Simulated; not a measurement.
This concerns the energy of one form of Si over another. The value is E(A) − E(B), in meV per atom.

A: Si (Fd-3m, a hypothetical open framework of linked Si4 tetrahedra, as in T-carbon), 8 atoms in the cell, k-point mesh 6×6×6 on the run's own vectors.
```
Si
1.0
    0.00000     5.93564     5.93564
    5.93564     0.00000     5.93564
    5.93564     5.93564     0.00000
Si
8
Direct
  0.07032   0.07032   0.07032
  0.17968   0.17968   0.17968
  0.07032   0.07032   0.78905
  0.17968   0.17968   0.46095
  0.46095   0.17968   0.17968
  0.78905   0.07032   0.07032
  0.17968   0.46095   0.17968
  0.07032   0.78905   0.07032
```

B: Si (diamond, Fd-3m), 2 atoms in the cell, k-point mesh 10×10×10 on the run's own vectors.
```xyz
2
Lattice="0.0000 2.7349 2.7349 2.7349 0.0000 2.7349 2.7349 2.7349 0.0000" Properties=species:S:1:pos:R:3 pbc="T T T"
Si     4.1023     4.1023     4.1023
Si     2.7349     2.7349     2.7349
```

All numbers come from an electronic-structure code, plane waves with PAW, its PAW set soft_1, cutoff 420 eV, 500 eV for r2SCAN. The structures are at rest with PBE; other levels are single points on them. HSE06 runs on coarser k-point meshes, mended by the PBE difference between the two meshes. Neutral cells; Fermi-Dirac smearing of at most 0.05 eV in the solids, energies taken to zero width. The lattices are those relaxed with PBE, so at other levels the solids can be strained, which adds to the spread. A dispersion term (D3(BJ), or D4 for r2SCAN) was computed beside these levels and is taken off wherever the name lacks it. Nuclei at rest; no vibrational terms. No structure search was made; lower ones may exist. No phonons were computed, so the higher form may be unstable once its symmetry is let go.

Q: What is the computed value (HSE06)?

A: 1131 meV/atom for A less B, so Si (diamond, Fd-3m) (B) lies lower.

Q: How does the value move with the functional?

A: 
```
Method  value (meV/atom)  less HSE06
------  ----------------  ----------
PBE                 1022        -109
r2SCAN              1122          -9
```

The levels span 109 meV/atom, from PBE (1022) to HSE06 (1131).
